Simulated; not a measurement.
Consider a (111) superlattice of 4 double layers of MgS and 5 of CdS (both in the zinc blende type), in-plane lattice that of MgS; the cell holds Mg4S9Cd5 (MgS and CdS held in this type, which need not be the stable form). Offsets are the edge of CdS less that of MgS. Slopes are taken along the normal that points from metal to S in the bonds parallel to it.

Methods: PBE (plane waves to 420 eV, PAW); HSE06 (plane waves to 420 eV, PAW). Geometries and values that name no level are of the first. Spin–orbit coupling is left out; PBE gaps are too small against experiment. Its k-point mesh 9×9×1, Fermi–Dirac width 0.01 eV. HSE06 ran on meshes of its own (6×6×2); its edges and gaps are taken over the mesh and over extra points off it, mostly where PBE has its edges.

Q: Predict its period, gap and band alignment.

A: period: 30.81 Å
in-plane lattice vector: 4.029 Å
strain of bulk CdS held on this lattice, in plane and along the normal: -3.86 %, then +3.27 %
PBE gap of the superlattice over the mesh and listed points off it: 1.30 eV
slope of the mean potential energy in MgS: +1.7 MV/cm × e
slope of the mean potential energy in CdS: -1.4 MV/cm × e
valence offset, CdS less MgS (PBE): +0.95 eV
valence offset, CdS less MgS (HSE06 edges on the PBE line-up): +1.04 eV
